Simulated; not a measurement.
Base system: GaAs in the rock salt structure (space group Fm-3m, No. 225; a = 5.3295 Å; a hypothetical phase, not in the database extracts checked).

The other end (x = 1) is GaP in the rock salt structure (space group Fm-3m, No. 225; a hypothetical phase, not in the database extracts checked): 16.77 Å³/atom, gap zero; this end may not be an ambient phase.

Method: r2SCAN (PAW, scalar-relativistic without spin-orbit coupling).

Before the change:

The volume per atom is 18.92 Å³.

It is then changed as follows: P replaces 66.7 % of the As, ordered in a cell of 6 atoms (starting symmetry Immm) and fully relaxed.

Tabulated Pauling electronegativity and covalent radius: As 2.18, 1.19 Å; P 2.19, 1.07 Å.

Starting cell:

```
Ga3AsP2
1.0
    0.00000    -2.59548    -2.59548
   -5.19096     0.00000     0.00000
    2.59548     5.19096    -2.59548
As P Ga
1 2 3
Direct
  0.00000   0.00000   0.00000
  0.33333   0.33333   0.66667
  0.66667   0.66667   0.33333
  0.00000   0.50000   0.00000
  0.33333   0.83333   0.66667
  0.66667   0.16667   0.33333
```

### Question
What happens to the volume per atom and mean first-shell distances?

### Answer
The volume per atom decreases by 1.44 Å³ to 17.48 Å³; the mean first-shell distances amounts to As–Ga 2.656 Å (end compound 2.665 Å), P–Ga 2.568 Å (end compound 2.559 Å).

Each cell is one ordered arrangement of few atoms, which overstates ordering effects compared with a random alloy. Whether these cells are dynamically stable was not tested. The final runs are not spin-polarised.
